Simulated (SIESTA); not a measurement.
Input and output of a self-consistent single point for InP (R3m, 2 atoms in the cell) (SIESTA).

Method: SIESTA with LDA PW92, numerical atomic orbitals TZDP, PseudoDojo LDA standard norm-conserving potentials (rewritten from UPF to PSML).

The change in words: lattice scaled by 0.98; PAO.BasisSize: DZP → TZDP. Reference geometry:
```xyz
2
Lattice="0.0000 2.9262 2.9262 2.9262 0.0000 2.9262 2.9262 2.9262 0.0000" Properties=species:S:1:pos:R:3 pbc="T T T"
In     0.0289     0.0289     0.0289
P      1.4631     1.4631     1.4631
```

Reference input (self-consistent single point, DFT, LDA PW92, numerical atomic orbitals DZP, PseudoDojo LDA standard norm-conserving potentials (rewritten from UPF to PSML)): XC.functional = LDA; XC.authors = PW92; potentials = PseudoDojo LDA standard; PAO.BasisSize = DZP; PAO.EnergyShift = 0.005 Ry; MeshCutoff = 300 Ry; kgrid.MonkhorstPack = 3 3 3; OccupationFunction = FD; ElectronicTemperature = 20 meV; MaxSCFIterations = 150; SCF.Mixer.Method = Broyden; SCF.Mixer.Weight = 0.25. This run's input differs from it in these lines:

```diff
@@ -12,5 +12,5 @@
 %block LatticeVectors
-     0.000000000    2.926195000    2.926195000
-     2.926195000    0.000000000    2.926195000
-     2.926195000    2.926195000    0.000000000
+     0.000000000    2.867671000    2.867671000
+     2.867671000    0.000000000    2.867671000
+     2.867671000    2.867671000    0.000000000
 %endblock LatticeVectors
@@ -18,4 +18,4 @@
 %block AtomicCoordinatesAndAtomicSpecies
-     0.028869840    0.028869840    0.028869840  1
-     1.463097500    1.463097500    1.463097500  2
+     0.028292442    0.028292442    0.028292442  1
+     1.433835500    1.433835500    1.433835500  2
 %endblock AtomicCoordinatesAndAtomicSpecies
@@ -24,3 +24,3 @@
 XC.authors                   PW92
-PAO.BasisSize                DZP
+PAO.BasisSize                TZDP
 PAO.EnergyShift              0.005 Ry
```

The program printed (abridged):

```
reinit: Reading from file input.fdf

reinit: System Name: InP
reinit: System Label: InP

POLgen: Polarization orbital for state 3p
Split-norm parameter is too small, (degenerate 2nd zeta):   0.150000
stopping program

Stopping Program from Node:    0
Stopping Program from Node:    0
```

The program stopped before any SCF iteration, while building the basis: TZDP asks for a second zeta of phosphorus's d polarization orbital, which DZP doesn't, and at the split norm of 0.15 it came out degenerate. 

The starting cell has typed, rounded lattice constants, without a prior relaxation at this level. Its lattice was rescaled by up to half a per cent. One atom was moved a little off its site on purpose. For this run, on top of that: lattice scaled by 0.98.
